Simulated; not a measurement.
# A computed series for CdSe: response to strain

Consider CdSe in the wurtzite structure (space group P6_3mc, No. 186).

```yaml
crystal:
  lattice:
    - [4.38279, 0.00000, 0.00000]
    - [-2.19140, 3.79561, 0.00000]
    - [0.00000, 0.00000, 7.15437]
  atoms:
    - { symbol: Cd, position: [0.33333, 0.66667, 0.00013] }
    - { symbol: Cd, position: [0.66667, 0.33333, 0.50013] }
    - { symbol: Se, position: [0.33333, 0.66667, 0.37587] }
    - { symbol: Se, position: [0.66667, 0.33333, 0.87587] }
```

Cartesian axes are those of the cell as printed.

Strains are applied to the cell and any free atomic positions relax.

Computed with PBE/PAW, no SOC.

Candidates:
(a) uniaxial strain ε_zz = −2.40 %
(b) uniaxial strain ε_zz = −0.60 %
(c) uniaxial strain ε_zz = −1.80 %
(d) uniaxial strain ε_zz = −3.00 %

Notes on the quantities. energy relative to the base: free energy F.

Q: Order them by energy relative to the base, lowest first.

A: (b) uniaxial strain ε_zz = −0.60 % (+0.2 meV/atom), (c) uniaxial strain ε_zz = −1.80 % (+2.3 meV/atom), (a) uniaxial strain ε_zz = −2.40 % (+4.0 meV/atom), (d) uniaxial strain ε_zz = −3.00 % (+6.3 meV/atom)

Whether these cells are dynamically stable was not tested.
